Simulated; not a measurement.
A periodic model of amorphous Ge28Se28O3:

```xyz
59
Lattice="11.8588 0.3477 0.4324 0.3477 10.7412 0.1106 0.4324 0.1106 11.7685" Properties=species:S:1:pos:R:3 pbc="T T T"
Ge     7.4210     0.5709     1.4580
Ge    12.2837     7.9435     8.8294
Ge     0.6021     4.4928     6.0592
Ge     3.7465     0.4210     6.5740
Ge     2.6923     5.1806     9.3100
Ge     9.3641     6.4523     5.0162
Ge    10.3812     8.6140     6.0309
Ge     4.1628    10.6228     0.9850
Ge    11.0768     9.1811     1.0573
Ge     0.2837     5.7770     1.7742
Ge     1.5091     1.6618    10.8594
Ge     4.1317     2.6942     2.9389
Ge     7.1308     8.4048     6.6068
Ge     1.6768    10.6189     4.0604
Ge    11.2587     4.9510    10.0995
Ge     2.9040     8.4626     1.7653
Ge     8.8473     2.7600     1.5565
Ge     3.7165     5.9981    11.6024
Ge     4.7723     2.6141     9.0636
Ge    11.2412     0.6855     8.9193
Ge     6.1835     2.9635     5.9214
Ge     9.6111     9.2505     9.9384
Ge     7.8507     7.4583     1.8319
Ge     7.1998     1.7165     9.6169
Ge    10.6106     3.0259     4.2662
Ge     4.5674     8.3634     9.2706
Ge     4.4291     6.3839     6.8357
Ge     6.1566     4.3895     0.3075
Se     4.6211     3.1798    11.6410
Se     6.6981     4.0300     2.6105
Se     0.9036     4.0476     3.5501
Se     9.6147     5.7474     2.6943
Se     9.7784     7.3339    11.5207
Se    11.0161     0.9645    11.6128
Se     0.7690     2.5310     8.5707
Se     6.1061     4.4766     7.9959
Se     8.9585     1.4011     7.9937
Se     6.9485     6.5931     4.8754
Se     3.3918     6.1092     2.2821
Se     2.9985    10.3668     8.6621
Se     0.7800     4.0420    11.7409
Se     3.5332     2.6751     5.6611
Se     6.1082     0.5237     6.9009
Se     1.9531     1.2009     2.0427
Se     0.7004     8.7145     2.9652
Se     0.7647     7.0734     5.9429
Se    11.6970     1.3062     5.8419
Se     9.8989     4.4294     6.3482
Se     6.1154     6.6573    11.1211
Se     3.5048     9.4786     5.0582
Se     9.0511     9.5967     2.7820
Se     7.4031    10.4066    11.1723
Se     2.4574     8.3055    11.2467
Se     8.4769     3.4758    10.9416
Se     5.3724     0.3658     2.8583
Se     9.4760     7.4238     8.1685
O      5.4784     7.9171     7.3985
O      3.4771     6.8180     8.5253
O      0.9039     5.8760     9.0918
```

These are PBE-D3(BJ), scalar-relativistic without spin-orbit coupling (plane waves to 420 eV, PAW) values and carry that method's errors.

It comes from a melt-quench run on a machine-learned potential (CHGNet), relaxed afterwards by DFT. O atoms were pushed apart under 1.9 Å during the dynamics, to hinder bonds among them. The hot cell started wider than the set density and was brought back towards it in steps. It is the lowest in DFT energy of 3 quenches. It is a model cell: composition and starting density were chosen by hand, and all elements were melted together. The geometry includes D3(BJ) dispersion. Its density started from a set value of 4.92 and ended at 4.77 g/cm³. The simulated quench (nominally 120 K/ps over its main leg) is rapid and tends to freeze in more defects than a deposited or slowly cooled glass has. A cell of this size samples the disorder only roughly. Volume and shape were free in the relaxation. Stress components on the final sampling reach 0.5 GPa. Cycles of charging lowered its energy after that relaxation.

Neighbours within Ge-Ge 2.81 Å, Ge-Se 2.81 Å, Ge-O 2.23 Å, Se-Se 2.81 Å, Se-O 2.23 Å, O-O 1.58 Å count as bonded. Two Ge atoms that share two O atoms don't count as bonded, nor two that share one unless they lie closer than 2.57 Å.

Give the coordination numbers, mean bond lengths and angles.


The mean coordination of Ge by O alone comes out as 0.32 (22 with 0, 3 with 1, 3 with 2); the Ge atoms have 81 bonds to Se and Ge besides, with each Ge-Ge bond counted from both ends. No Se is bonded to O; the Se atoms have 71 bonds, all to Ge. The mean coordination of O is 3.00 (3 with 3) and the mean Ge-Se bond is 2.555 Å (spread 0.109 Å, 71 counted). The mean Ge-Ge bond is 2.623 Å (spread 0.018 Å, 5 counted) and the mean Ge-O bond is 1.985 Å (spread 0.071 Å, 9 counted). The bond angle at Ge comes out as mean 100.2°, spread 13.3°. The bond angle at Se is mean 98.9°, spread 14.0° and the bond angle at O is mean 118.3°, spread 11.5°.

List the pairs of like atoms that count as bonded by the rules above.

Ge1-Ge17 (2.61 Å), Ge5-Ge18 (2.64 Å), Ge6-Ge7 (2.60 Å), Ge8-Ge16 (2.62 Å), Ge19-Ge24 (2.65 Å).
